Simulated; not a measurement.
MgSe under load (space group Fm-3m), the program with r2SCAN with spin-orbit coupling, rigid bands. Condition of this run: hydrostatic pressure 10 GPa (the target of the relaxation). Band gap 2.54 eV, N_c = 1.43e19 cm⁻³ and N_v = 4.18e19 cm⁻³ at 300 K, conductivity masses of 0.313 mₑ (electrons) and 0.839 mₑ (holes). Take k_BT = 0.02585 eV.

Q: Find the intrinsic carrier density and the intrinsic Fermi level.

A: n_i = √(N_c N_v) exp(−E_g/2k_BT) = 2.44e19 × exp(−49.13) = 1.1e-2 cm⁻³. The level lies (k_BT/2) ln(N_v/N_c) = 14 meV from mid-gap (positive towards the conduction band). Each 0.1 eV added to the gap lowers n_i by a factor of 6.9.

Q: A film of it is 8 nm thick. Estimate the confinement energies in an infinite well.

A: ħ²π²/(2m t²) = 0.376 eV·nm²/(m/mₑ × t²) gives 18.8 meV for electrons and 7.00 meV for holes, so the gap would widen to about 2.57 eV. Finite barriers and nonparabolic bands lower this, and with several valleys or bands the heaviest mass along the normal sets the lowest level, not this average.

Q: What thermal injection velocity √(2k_BT/πm) limits a ballistic channel?

A: 9.62e6 cm/s for electrons and 5.87e6 cm/s for holes, a ratio of √(m_h/m_e) = 1.64, for dilute carriers.

Rigid bands with the computed gap; masses take one relaxation time for all states.
